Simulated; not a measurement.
# Band gap (eV)

Cell A: CaF2 (fluorite, Fm-3m), 3 atoms in the cell, k-point mesh 10×10×10 on the run's own vectors. Conventional cell: a = b = c = 5.5118 Å, α = β = γ = 90.00°.

Cell B: CeO2 (fluorite, Fm-3m), 3 atoms in the cell; spin state with PBE: no moments, k-point mesh 10×10×10 on the run's own vectors. Conventional cell: a = b = c = 5.4646 Å, α = β = γ = 90.00°.

Computed with an electronic-structure code (plane waves, PAW), its PAW set soft_1, cutoff 420 eV, 500 eV for r2SCAN. The structures are at rest with PBE; other levels are single points on them. Neutral cells; Fermi-Dirac smearing of at most 0.05 eV in the solids, energies taken to zero width. The lattices are those relaxed with PBE, so at other levels the solids can be strained, which adds to the spread. Spin-orbit coupling is left out. Runs with 4f elements can settle in higher electronic states, so these values are less sure. A dispersion term ran beside these levels; it doesn't touch the electrons. Gaps are highest filled to lowest empty Kohn-Sham level on the run's k-point mesh, states of defects and surfaces included; edges off the mesh make the true gap smaller, and under 0.08 eV counts as none; a gap is called direct where the least direct separation is within 0.02 eV of it.

```tsv
cell	PBE	r2SCAN
A	7.14 (indirect)	7.80 (indirect)
B	1.90	[?]
```

Fill in the missing entries.


- B, r2SCAN: 2.14

The program is a quantum-chemistry and plane-wave code.
